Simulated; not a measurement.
Checking a run of the unnamed code on SrMoO4 (I4_1/a, 12 atoms in the cell). The aim is a self-consistent single point with DFT, r2SCAN, plane waves, default PAW files made with PBE.

Input:

Unnamed-code input:
```yaml
crystal:
  lattice:
    - [-2.701324, 2.701324, 6.020560]
    - [2.701324, -2.701324, 6.020560]
    - [2.701324, 2.701324, -6.020560]
  atoms:
    - { symbol: Sr, position: [0.750000, 0.250000, 0.500000] }
    - { symbol: Sr, position: [0.000000, 0.000000, 0.000000] }
    - { symbol: Mo, position: [0.250000, 0.750000, 0.500000] }
    - { symbol: Mo, position: [0.500000, 0.500000, 0.000000] }
    - { symbol: O, position: [0.034890, 0.903100, 0.595390] }
    - { symbol: O, position: [0.653100, 0.557710, 0.368210] }
    - { symbol: O, position: [0.307710, 0.439500, 0.404610] }
    - { symbol: O, position: [0.189500, 0.284890, 0.631790] }
    - { symbol: O, position: [0.715110, 0.346900, 0.904610] }
    - { symbol: O, position: [0.096900, 0.692290, 0.131790] }
    - { symbol: O, position: [0.442290, 0.810500, 0.095390] }
    - { symbol: O, position: [0.560500, 0.965110, 0.868210] }
basis:
  ecutwfc: 50
kpoints:
  mp_grid: { grid: [4, 4, 4], shift: [0.5, 0.5, 0.5] }
hamiltonian:
  xc: r2scan
  pseudopotentials: { kind: paw }
scf:
  occupations: { method: fermi_dirac, width: 0.1 }
output:
  forces: true
  eigenvalues: true
  stress: true
```

The program printed (abridged):

```
WARN basis.ecutwfc = 50 eV is below the records' recommended cutoff, and the density's cutoff is lower with it unless basis.ecutrho_ratio is high enough to …
   [... lines left out ...]
Basis set: ecut = 50 eV, 131 PW (Γ), exchange–correlation on 72×72×72 points (64 copies of the dense FFT grid, shifted against one another)
Bands: 60, of which v1, the nominal top of the filled ones, is band 48 counted from 1 (47 counted from 0)
Symmetry: 8 space group operations
Space group: I41/a (ITA 88), of the structure as read, at distance tolerance 5.6e-5 Å
k-points: 12 of 64
PAW frozen core: Sr, regenerated for the run's functional
PAW frozen core: Mo, regenerated for the run's functional
PAW frozen core: O, regenerated for the run's functional
Initial density: superposition of atomic densities (neutral atoms: chi_scale 0, normalization atom), corrected by the library's trained network
Initial wavefunctions: pseudopotential atomic-orbital guess
Eigensolver: davidson
Functional: x = r2scan, c = r2scan; τ floored in thin density (d = 2e-4 eV/Å³)
SCF iter   1: F=—  HF=-20605.712119 eV  |F-HF|=—  |Δ(HF+E_count)|=         —  Δρ=8.08e-1  dr2=1.16e3  dr2_τ=9.73e1  ethr=1.77e-3  ⟨swp⟩=1.0  Hψ=1696  notcnv=0
all-band conjugate gradients solve this SCF's bands
preconditioner: auto → LDOS
SCF iter   2: F=—  HF=-19892.032347 eV  |F-HF|=—  |Δ(HF+E_count)|=    7.14e2  Δρ=9.20e-2  dr2=2.31e1  dr2_τ=5.72e0  ethr=1.77e-3  ⟨swp⟩=6.8  Hψ=2744  notcnv=0  defer=10
   [... lines left out ...]
SCF iter   7: F=—  HF=-19880.676491 eV  |F-HF|=—  |Δ(HF+E_count)|=   2.04e-5  Δρ=3.12e-5  dr2=3.22e-6  dr2_τ=2.79e-8  ethr=1.48e-7  ⟨swp⟩=2.0  Hψ=956  notcnv=0  defer=23
SCF iter   8: F=—  HF=-19880.676497 eV  |F-HF|=—  |Δ(HF+E_count)|=   5.96e-6  Δρ=4.62e-6  dr2=6.56e-8  dr2_τ=9.24e-10  ethr=1.04e-10  ⟨swp⟩=12.8  Hψ=3830  notcnv=0
SCF iter   9: F=-19880.676497 eV  HF=-19880.676497 eV  |F-HF|=2.33e-10  |Δ(HF+E_count)|=   1.96e-8  Δρ=4.65e-7  dr2=5.24e-10  dr2_τ=9.68e-12  ethr=6.83e-11  ⟨swp⟩=2.0  Hψ=1920  notcnv=0
SCF 1 converged in 9 iterations: F = -19880.676497 eV  dr2 = 5.24e-10
Free energy (F): -19880.676497 eV
Internal energy: -19880.652607 eV  (E = F + TS)
E sigma→0 (E₀):  -19880.664552 eV
Entropy (-TS):   -0.023890 eV (-1.991 meV/atom)
Fermi energy:    18.208403 eV
--- Forces (eV/Å), atoms counted from 1 ---
  atom   1  Sr    -0.00000000     0.00000000    -0.00000000
  atom   2  Sr     0.00000000    -0.00000000     0.00000000
  atom   3  Mo     0.00000000     0.00000000     0.00000000
  atom   4  Mo    -0.00000000     0.00000000    -0.00000000
  atom   5  O     60.49822033   -38.31429093   -48.44657249
  atom   6  O     38.31429093    60.49822033   -48.44657249
  atom   7  O    -60.49822033    38.31429093   -48.44657249
   [... lines left out ...]
--- Stress (GPa, compression-positive) ---
    -1042.779204      -0.000000      -0.000000
        0.000000   -1042.779204       0.000000
       -0.000000       0.000000   -1110.237202
  P = ⅓ Tr σ = -1065.2652 GPa (-10652.652 kbar)
  The stress holds no Pulay correction (an occupied level lies too near the plane-wave cutoff): it is that at fixed plane waves, as pw.x and ABINIT print it
```

Question: Is this run sound? If not, what is wrong?

Answer: The run is not sound. The fault is this: a cutoff meant in Ry typed as a bare number, read as eV. A bare number is read in the key's own unit, and eV, Ry (13.6 eV) and Ha (27.2 eV) lie far apart, so the setting ends up far from the one that was meant. To fix it, convert the value to the unit that the key expects, or set a sufficient cutoff in eV, as below (500 eV is not the exact conversion of 50 Ry, which is higher). The run converged in 9 iterations without an error; against the sound input the free energy goes up by 144 eV/atom, the pressure goes from 7.31 to -1065 GPa, the largest force goes from 2.072 to 86.46 eV/Å and no clean gap remains on the mesh (levels overlap or are partly filled), against 4.58 eV before.

An input that runs soundly differs in these lines (not the only fix; some lines may just follow from the change or write a value another way):
```diff
-  ecutwfc: 50
+  ecutwfc: 500.0
```

With that input, the run converged in 7 iterations: free energy E − TS (on the zero of these files) -21606.2430 eV; top of the valence band (on the code's own zero) 5.86 eV; gap on the k-point mesh 4.58 eV; pressure 7.31 GPa; largest force (vector length) 2.072 eV/Å (DFT, r2SCAN, plane waves, default PAW files made with PBE).

On the sound input: the starting cell comes from a database of published, mostly measured structures (it also holds non-ambient and calculated ones), without a prior relaxation at this level. Forces in this geometry exceed 1 eV/Å, and strained bonds add to the pressure, so the 7 GPa does not by itself show that the cell is away from its equilibrium volume at this level. The unnamed code's pressure includes its estimate of the finite-basis (Pulay) stress. The shifted mesh does not hold Γ, so a gap read on it misses any band edge there.
